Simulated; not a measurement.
Start of a relaxation of fcc Rh (1 1 1) on germanium (1 1 1) (film strained to the substrate, started from cuts of the bulks and a machine-learned relaxation; slabs Ge24 and Rh35, which can lie off the formulas), prepared with a machine-learned potential:

```
CELL_PARAMETERS angstrom
      7.05453     0.00000    -0.01020
      3.52726     6.10940     0.00613
     -0.33014     2.93082    24.18259
ATOMIC_POSITIONS crystal
  Ge 0.58324 0.73210 0.07147
  Ge 0.28244 0.34679 0.10126
  Ge 0.88686 0.07194 0.03699
  Ge 0.24876 0.09115 0.04286
  Ge 0.94794 0.67000 0.04652
  Ge 0.50938 0.44735 0.04088
  Ge 0.95582 0.31307 0.21758
  Ge 0.67226 0.96436 0.21954
  Ge 0.31166 0.65879 0.21823
  Ge 0.63111 0.67194 0.18051
  Ge 0.30541 0.31826 0.20150
  Ge 0.96630 0.00108 0.17019
  Ge 0.34407 0.92882 0.33889
  Ge 0.02015 0.57439 0.35669
  Ge 0.68520 0.24264 0.37157
  Ge 0.97939 0.27650 0.32121
  Ge 0.69245 0.93563 0.32240
  Ge 0.34414 0.58594 0.32216
  Ge 0.71925 0.50855 0.49407
  Ge 0.36264 0.14160 0.49913
  Ge 0.15460 0.77589 0.49212
  Ge 0.41191 0.85875 0.43900
  Ge 0.05171 0.51203 0.46289
  Ge 0.75939 0.11424 0.50057
  Rh 0.73457 0.30850 0.58521
  Rh 0.30746 0.44646 0.56471
  Rh 0.88575 0.59219 0.57248
  Rh 0.44604 0.74938 0.55971
  Rh 0.03209 0.87011 0.58481
  Rh 0.60422 0.01040 0.58426
  Rh 0.16141 0.16399 0.58290
  Rh 0.24946 0.87266 0.67482
  Rh 0.81533 0.01340 0.67898
  Rh 0.38561 0.16375 0.67454
  Rh 0.95873 0.29919 0.67715
  Rh 0.51561 0.45208 0.67305
  Rh 0.09678 0.58513 0.67430
  Rh 0.67232 0.72122 0.67124
  Rh 0.74843 0.44649 0.76788
  Rh 0.32294 0.58529 0.76989
  Rh 0.89335 0.72908 0.76937
  Rh 0.46753 0.87291 0.76702
  Rh 0.04058 0.01213 0.76875
  Rh 0.60330 0.16092 0.76980
  Rh 0.17716 0.30333 0.77000
  Rh 0.26052 0.01552 0.86101
  Rh 0.82937 0.16141 0.85846
  Rh 0.39263 0.30012 0.86628
  Rh 0.96832 0.45757 0.86535
  Rh 0.55001 0.58917 0.86341
  Rh 0.12508 0.72522 0.86360
  Rh 0.68357 0.87721 0.86352
  Rh 0.77052 0.57453 0.97214
  Rh 0.34079 0.73301 0.95865
  Rh 0.91614 0.86532 0.95365
  Rh 0.49300 0.00232 0.96485
  Rh 0.05281 0.16394 0.95167
  Rh 0.62485 0.29696 0.95271
  Rh 0.20998 0.42797 0.98000
```

All values below come from PBE (plane waves to 420 eV, PAW). Spin–orbit coupling is left out; the runs are not spin-polarised. Its k-point mesh 4×4×1, Fermi–Dirac width 0.05 eV.

Held fixed: cell quantities a, b, gamma; free forces relaxed under 0.04 eV/Å.

**Question.** What does it relax into, and how much energy is released?

**Answer.** The energy falls by 2.241 eV, and the end has space group P1.

```
CELL_PARAMETERS angstrom
      7.05445     0.00018    -0.03593
      3.52742     6.10907     0.05450
     -0.41790     3.17253    24.42825
ATOMIC_POSITIONS crystal
  Ge 0.58776 0.70627 0.08934
  Ge 0.25425 0.37156 0.08884
  Ge 0.89775 0.06434 0.03708
  Ge 0.31304 0.06949 0.03666
  Ge 0.90335 0.65290 0.03685
  Ge 0.49002 0.48014 0.03716
  Ge 0.96798 0.28043 0.21729
  Ge 0.65419 0.96638 0.21730
  Ge 0.29481 0.63988 0.21746
  Ge 0.62910 0.64697 0.19068
  Ge 0.29310 0.31074 0.19042
  Ge 0.95782 0.98645 0.16942
  Ge 0.35629 0.88653 0.34798
  Ge 0.02042 0.55046 0.34777
  Ge 0.69160 0.21085 0.36899
  Ge 0.99525 0.23100 0.32117
  Ge 0.68143 0.91688 0.32118
  Ge 0.35461 0.55744 0.32091
  Ge 0.74633 0.54272 0.50155
  Ge 0.33649 0.12618 0.50185
  Ge 0.15983 0.71563 0.50133
  Ge 0.39556 0.82428 0.44958
  Ge 0.06186 0.48975 0.44913
  Ge 0.75186 0.13332 0.50135
  Rh 0.73526 0.32198 0.58467
  Rh 0.30706 0.46243 0.58792
  Rh 0.87918 0.60470 0.58766
  Rh 0.44862 0.74945 0.58673
  Rh 0.01964 0.89308 0.58333
  Rh 0.58986 0.03793 0.58270
  Rh 0.16387 0.17765 0.58841
  Rh 0.24351 0.88763 0.67815
  Rh 0.81567 0.03079 0.67780
  Rh 0.38807 0.17261 0.67868
  Rh 0.95757 0.31651 0.67896
  Rh 0.53110 0.45840 0.67839
  Rh 0.10167 0.60255 0.67809
  Rh 0.67207 0.74575 0.67777
  Rh 0.75359 0.45484 0.77034
  Rh 0.32478 0.59789 0.76923
  Rh 0.89589 0.74103 0.76810
  Rh 0.46835 0.88267 0.76971
  Rh 0.03983 0.02541 0.76918
  Rh 0.60966 0.17037 0.76928
  Rh 0.18111 0.31319 0.76879
  Rh 0.26136 0.02347 0.85983
  Rh 0.83389 0.16518 0.86067
  Rh 0.40602 0.30844 0.86032
  Rh 0.97731 0.45045 0.86063
  Rh 0.54780 0.59354 0.86035
  Rh 0.11844 0.73762 0.86010
  Rh 0.69198 0.87948 0.85953
  Rh 0.77045 0.59125 0.95077
  Rh 0.34275 0.73345 0.95051
  Rh 0.91460 0.87408 0.95408
  Rh 0.48599 0.01828 0.95011
  Rh 0.05996 0.15820 0.95562
  Rh 0.62996 0.30320 0.95499
  Rh 0.20078 0.44661 0.95171
```
